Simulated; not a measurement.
Worked example: self-consistent single point of BaO (Fm-3m, 2 atoms in the cell) in the unnamed code.

Computed with HSE06, default PAW files made with PBE (plane waves; the unnamed code).

```xyz
2
Lattice="0.0000 2.7904 2.7904 2.7904 0.0000 2.7904 2.7904 2.7904 0.0000" Properties=species:S:1:pos:R:3 pbc="T T T"
Ba     0.0000     0.0000     0.0000
O      2.7904     2.7904     2.7904
```

Reference input (self-consistent single point, DFT, HSE06, plane waves, default PAW files made with PBE): basis.ecutwfc = 30.9 Ry; kpoints.mp_grid.grid = 8 8 8; hamiltonian.xc = hse06; hamiltonian.pseudopotentials = {kind: paw} (the program's default PAW files); scf.occupations.method = fixed. This run's input differs from it in these lines:

Unnamed-code input:
```diff
@@ -9,3 +9,3 @@
 basis:
-  ecutwfc: 30.9 Ry
+  ecutwfc: 27.9 Ry
 kpoints:
```

The program printed (abridged):

```
   [... inner SCF lines left out ...]
SCF 1 stopped early in 3 iterations: F = -6519.519734 eV  dr2 = 3.50e-5
Functional: x = pbe(κ = 0.804, μ = 0.2195149727645171) + 0.25 (exact − pbe) at short range (hse, ω = 0.20786987370883472 Å⁻¹), c = pbe(β = 0.06672455060314922); HSE06 as pw.x's `hse` composes it (authors' and Libxc's form: `xc: wpbeh`)
Exchange kernel: α = 0.2500, screened, ω = 0.2079 Å⁻¹, Wigner–Seitz truncation, v(0) = 1046.9306 eV·Å³, q-mesh 8×8×8, nearest image of the exchange supercell L = 31.57 Å, pair-density grid 18×18×18, without the augmentation charges, whose exchange [...]
SCF 2 stopped early in 6 iterations: F = -6524.084795 eV  dr2 = 1.99e-6
hybrid outer 1: dexx = +6.194e-3 eV, tail = 1.33e-5 eV
Exchange kernel: α = 0.2500, screened, ω = 0.2079 Å⁻¹, Wigner–Seitz truncation, v(0) = 1046.9306 eV·Å³, q-mesh 8×8×8, nearest image of the exchange supercell L = 31.57 Å, pair-density grid 18×18×18, without the augmentation charges, whose exchange [...]
SCF 3 converged in 3 iterations: F = -6524.084749 eV  dr2 = 1.24e-8
hybrid outer 2: dexx = +1.470e-7 eV, tail = 2.80e-8 eV, Δε = 2.15e-3 eV (about 1.40e-4 eV left of the loop's levels)
hybrid SCF converged: 2 outer / 9 inner (+3 warm-up), last move |dexx| = 1.47e-7 eV, tail = 2.80e-8 eV
Stability not checked (fock_operator)
Free energy (F): -6524.084749 eV
Frozen-core exchange: fock
Internal energy: -6524.084749 eV  (E = F + TS)
E sigma→0 (E₀):  -6524.084749 eV
Fermi energy:    7.335580 eV
--- Forces (eV/Å), atoms counted from 1 ---
  atom   1  Ba    -0.00000000     0.00000000     0.00000000
  atom   2  O      0.00000000    -0.00000000    -0.00000000
--- Stress (GPa, compression-positive) ---
       -1.917218      -0.000000      -0.000000
       -0.000000      -1.917218      -0.000000
       -0.000000       0.000000      -1.917218
  P = ⅓ Tr σ = -1.9172 GPa (-19.172 kbar)
  The stress holds the Pulay correction. Without it, at fixed plane waves, as pw.x and ABINIT print it: P = -2.8738 GPa
```

The run converged, with 12 iterations in all over 3 SCF loops. Against the reference run the free energy rises by 10.6 meV/atom, the pressure moves little (-1.89 to -1.92 GPa) and the gap on the mesh moves little (3.385 to 3.386 eV).

The starting cell comes from a database of computed structures (which also holds hypothetical and non-ambient phases and stackings), without a prior relaxation at this level. The unnamed code's pressure includes its estimate of the finite-basis (Pulay) stress. Without the estimate this run gives -2.87 GPa. The cutoff lies below the one recommended for these files.

Cost on one core of a shared machine: roughly 70 s.
